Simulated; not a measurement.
Surface: alpha-Al2O3(0001), fully hydroxylated, (sqrt3 x sqrt3)R30 cell, 3 oxygen layers, lowest OH layer fixed; cell 8.3 x 8.3 Å at 120°; about 4 Å thick over the host's atoms, 18 atoms held. These are PBE-D3(BJ) (plane waves to 420 eV, PAW) values and carry that method's errors. Sampling: 1x1x1 k points. The slab states were run without spin polarisation. No spin-orbit coupling. No Hubbard U. A thicker slab, a larger cell or a denser mesh can move such energies by a tenth of an eV or more. No zero-point or entropy terms are included. Each state was relaxed from one prepared geometry.

One H2O a cell is brought to the surface left by an earlier step (TaCl5 exchanges a ligand with a surface O-H group and HCl forms), after HCl has left. Relaxed result near the molecule:

```
atom     x (Å)  y (Å)   z (Å)
------  ------  -----  ------
O(1)    -1.738  2.797   6.291
O(3)    -3.935  4.084   6.184
O(5)    -1.541  0.001   6.097
O(6)    -1.641  5.403   6.106
O(7)    -3.800  1.490   6.484
O(8)    -6.433  2.823   6.109
Al(9)   -2.381  1.375   5.282
H(48)   -6.280  5.153   7.104
H(49)   -0.774  2.821   6.471
H(52)   -5.886  0.209   7.083
H(53)   -1.399  0.137   7.055
H(54)   -1.716  5.140   7.053
H(55)   -4.594  3.406   5.901
H(56)   -6.445  2.957   7.075
Ta(a0)  -3.431  2.478   8.023
Cl(a2)  -2.143  4.390   8.819
Cl(a3)  -4.804  0.638   8.986
Cl(a4)  -1.618  1.143   8.885
Cl(a5)  -5.379  3.719   8.756
O(b0)   -3.480  2.611  10.585
H(b1)   -3.988  1.790  10.753
H(b2)   -2.569  2.415  10.868
```

Q: What is the adsorption energy against the free H2O and the slab before, and how much of it is dispersion?

A: -0.23 eV (negative: bound); the D3 term gives -0.13 eV of it. Bonds to the surface: Ta(a0)-O(b0) 2.57 Å.

Here TaCl5 is the monomer.
